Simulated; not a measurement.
# Amorphous In9Ga9Zn9O36H2

The cell was made by melting and quenching with the CHGNet potential and then relaxed with DFT. O atoms were pushed apart under 1.9 Å during the dynamics, to hinder bonds among them. The hot cell started wider than the set density and was brought back towards it in steps. It is the lowest in DFT energy of 2 quenches. It is a model cell: composition and starting density were chosen by hand, and all elements were melted together. No dispersion term was used.

Method: PBE, scalar-relativistic without spin-orbit coupling (plane waves to 420 eV, PAW). Geometry, pressure, stress and energy are those of the PBE run. Its sampling: a 2×2×2 Γ-centred mesh; Fermi-Dirac width 0.02 eV; no spin polarisation. The usual formal charges leave 2 electrons over, so the level spacing at the Fermi energy parts defect or band states and needn't be the band gap. The spare electrons fill defect levels or the bottom of the conduction band, and the levels at the Fermi energy are partly filled.

* **Number of atoms in the cell**: 65
* **Density (volume relaxed, without dispersion)**: 5.49 g/cm^3
* **Volume per atom**: 13.16 Å³
* **Pressure on a 2×2×2 Γ-centred mesh**: 1.0 kbar
* **Largest force and stress component on that mesh (the relaxation ran on the zone centre alone)**: 0.12 eV/Å and 1.0 GPa
* **Energy relative to spinel ZnGa2O4 + bixbyite In2O3 + wurtzite ZnO + H2 gas (lowest mix at this level among the phases computed, not always the ambient ones)**: 14.5 kJ/mol of atoms
* **Level spacing at the Fermi energy on a 2×2×2 Γ-centred mesh (PBE)**: within the smearing (under twice its width)

Bonds are counted up to In-In 3.12 Å, In-Ga 2.90 Å, In-Zn 2.90 Å, In-O 2.60 Å, In-H 2.08 Å, Ga-Ga 2.68 Å, Ga-Zn 2.68 Å, Ga-O 2.32 Å, Ga-H 1.84 Å, Zn-Zn 2.68 Å, Zn-O 2.40 Å, Zn-H 1.84 Å, O-O 1.58 Å, O-H 1.16 Å, H-H 0.90 Å. Two cations that share two anions don't count as bonded, nor two that share one unless they lie closer than In-In 3.04 Å, In-Ga 2.82 Å, In-Zn 2.82 Å, Ga-Ga 2.61 Å, Ga-Zn 2.61 Å, Zn-Zn 2.61 Å.

```
Item                                                             Result
---------------------------------  ------------------------------------
Mean coordination of In by anions   5.00 (1 with 4, 7 with 5, 1 with 6)
Mean coordination of Ga by anions             4.22 (7 with 4, 2 with 5)
Mean coordination of Zn by anions   4.11 (1 with 3, 6 with 4, 2 with 5)
Mean coordination of O                      3.39 (22 with 3, 14 with 4)
Mean coordination of H                                  1.00 (2 with 1)
Mean In-O bond                     2.187 Å (spread 0.085 Å, 45 counted)
Mean Ga-O bond                     1.911 Å (spread 0.065 Å, 38 counted)
```

Its density started from a set value of 5.64 g/cm³. The quench (nominally 280 K/ps over its main leg) was far faster than any real one, so the model tends to hold more defects than a real film. One small periodic cell is one sample of the glass; other quenches scatter about these values. The volume was free in the relaxation, at fixed shape. Stress components on the final sampling reach 1.0 GPa. On a 2×2×2 Γ-centred mesh force components of up to 0.12 eV/Å stay, since the relaxation ran on the zone centre alone.
